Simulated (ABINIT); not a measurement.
A self-consistent single point of BAs (P1, 2 atoms in the cell) with ABINIT.

Method of the run: PBE, spin-orbit coupling, PAW (JTH v2.0 PBE PAW) (plane waves; ABINIT 10.0.3).

```
BAs
1.0
    0.00000     2.40963     2.40963
    2.40963     0.00000     2.40963
    2.40963     2.40963     0.00000
B As
1 1
Direct
  0.25612   0.24935   0.24682
  0.99388   0.00064   0.00318
```

Reference input (self-consistent single point, DFT, PBE, plane waves, PAW (JTH v2.0 PBE PAW)): pseudos = [B.GGA_PBE-JTH.xml, As.GGA_PBE-JTH.xml]; ecut = 20 Ha; pawecutdg = 40 Ha; pawxcdev = 0; occopt = 1; ngkpt = 9 9 9; nshiftk = 1; shiftk = 0 0 0; potentials = JTH v2.0 PBE PAW; nband = 11; kptopt = 1; nstep = 60. This run's input differs from it in these lines:

```diff
@@ -18,5 +18,7 @@
 pawxcdev 0
+nspinor 2
+nspden 1
 occopt 1
-nband 11
-kptopt 1
+nband 22
+kptopt 4
 ngkpt 9 9 9
```

The program printed (abridged):

```
--- !BeginCycle
solver: {iscf: 17, nstep: 60, nline: 4, wfoptalg: 10, }
tolerances: {toldfe: 1.00E-09, }
...

     iter   Etot(hartree)      deltaE(h)  residm     nres2
 ETOT  1  -115.62649035353    -1.156E+02 6.679E+01 6.718E+00
 ETOT  2  -116.73810856647    -1.112E+00 8.285E-02 2.474E+00
 ETOT  3  -116.73458307528     3.525E-03 2.997E-02 6.371E-01
 ETOT  4  -116.73329392324     1.289E-03 1.230E-02 1.997E-02
 ETOT  5  -116.73332615975    -3.224E-05 2.607E-03 4.230E-03
 ETOT  6  -116.73332561989     5.399E-07 2.147E-03 3.939E-04
 ETOT  7  -116.73332838070    -2.761E-06 7.739E-04 2.487E-05
 ETOT  8  -116.73332837685     3.851E-09 5.068E-04 2.322E-06
 ETOT  9  -116.73332837709    -2.437E-10 6.767E-04 1.339E-07
 ETOT 10  -116.73332837691     1.798E-10 2.707E-04 8.963E-09
 At SCF step   10, etot is converged :
  for the second time, diff in etot=  1.798E-10 < toldfe=  1.000E-09

 Cartesian components of stress tensor (hartree/bohr^3)
  sigma(1 1)=  2.47983918E-05  sigma(3 2)= -2.43948529E-05
  sigma(2 2)=  2.44602996E-05  sigma(3 1)=  1.97605714E-05
  sigma(3 3)=  2.56725780E-05  sigma(2 1)=  3.35100130E-05

 ----iterations are completed or convergence reached----

 reduced coordinates (array xred) for    2 atoms
       0.256121000000      0.249355000000      0.246819000000
       0.993879000000      0.000645000000      0.003181000000
 cartesian forces (eV/Angstrom) at end:
    1      0.30603398736127    -0.24373492264400    -0.42593826377194
    2     -0.30603398736127     0.24373492264400     0.42593826377194
 frms,max,avg= 3.3390963E-01 4.2593826E-01   7.003E-04 -6.162E-04 -9.478E-04 e/A
   [... lines left out ...]
 Fermi (or HOMO) energy (hartree) =   0.25631   Average Vxc (hartree)=  -0.37951
   [... lines left out ...]
local_psp           : -9.09423534394759E+01
total_energy        : -1.16733330705180E+02
total_energy_eV     : -3.17647547107497E+03
...

-Cartesian components of stress tensor (GPa)         [Pressure= -7.3485E-01 GPa]
- sigma(1 1)=  7.29593754E-01  sigma(3 2)= -7.17721229E-01
- sigma(2 2)=  7.19646740E-01  sigma(3 1)=  5.81375984E-01
- sigma(3 3)=  7.55313194E-01  sigma(2 1)=  9.85898456E-01

 Calculation completed.
```

The run converged in 10 iterations. Against the reference run the pressure moves little (-0.74 to -0.73 GPa), the largest force hardly changes (0.579 to 0.578 eV/Å) and the gap on the mesh goes from 1.060 to 1.026 eV.

The starting cell comes from a database of computed structures (which also holds hypothetical and non-ambient phases and stackings), without a prior relaxation at this level. Its atoms were displaced at random from the sites of space group no. 216.

Cost on one core of a shared machine: roughly 10 min.
